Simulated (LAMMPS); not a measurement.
System: a symmetric tilt boundary about [111] in Al (fcc), boundary plane (10 1 -11) of one grain on (1 10 -11) of the other.

Computed with classical force field (static), pair style eam/alloy, file AlCu.eam.alloy, run in LAMMPS.

The boundary energy (lowest found) comes out as 0.402 J/m² and the excess volume is 0.21 Å. The Σ is 37, the rotation about the axis comes out as 50.57 ° and the disorientation (full cubic symmetry) is 50.57 °. The largest excess energy of an atom comes out as 0.12 eV. The lattice constant at 0 K is 4.050 Å and the cost comes out as about 2.0 core-minutes (a rough figure).

Potential: file AlCu.eam.alloy of the LAMMPS distribution; its header cites Cai and Ye, Phys Rev B, 54, 8398-8410 (1996).
